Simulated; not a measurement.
**SnTe under a change: uniaxial stress, 1 GPa compression along z**

Take SnTe in the rock salt structure (space group Fm-3m, No. 225; a = 6.409 Å) as the base. Axes: x, y, z lie along the cube axes.

Perturbation: uniaxial stress, 1 GPa compression along z; all other stress components relax to zero.

Calculations: PBE/PAW, no spin-orbit coupling, earlier PAW set. Settings: 13×13×13 k-points, 0.05 eV Fermi–Dirac smearing.

```csv
quantity,base,changed,shift
volume per atom,32.91 Å³,32.66 Å³,-0.25 Å³
space group,Fm-3m (No. 225),I4/mmm (No. 139),–
shortest interatomic distance,3.205 Å,3.178 Å,-0.0263 Å
energy relative to the base (free energy F),0 meV/atom,+0.8 meV/atom,+0.8 meV/atom
band gap,0.05 eV,zero,–
"strain response (xx, yy, zz) (rough)",–,"(+0.03, +0.03, −0.82) %",–
```

Final structure:

```
SnTe
1.0
    0.00000     3.20546     3.17832
    3.20546     0.00000     3.17832
    3.20546     3.20546     0.00000
Te Sn
1 1
Direct
  0.00000   0.00000   0.00000
  0.50000   0.50000   0.50000
```

Without a gap, meshes like the base's 13×13×13 leave anisotropic stresses uncertain by several tenths of a GPa, and small strain energies with them. With Te present, leaving out spin-orbit coupling can change the band edges. Beyond what the load breaks, stability against distortions was not tested. The final runs are not spin-polarised. Gaps under 0.05 eV, about the width of the smearing, are given as zero. A zero or small gap of SnTe can be the functional's error rather than a property of the material.
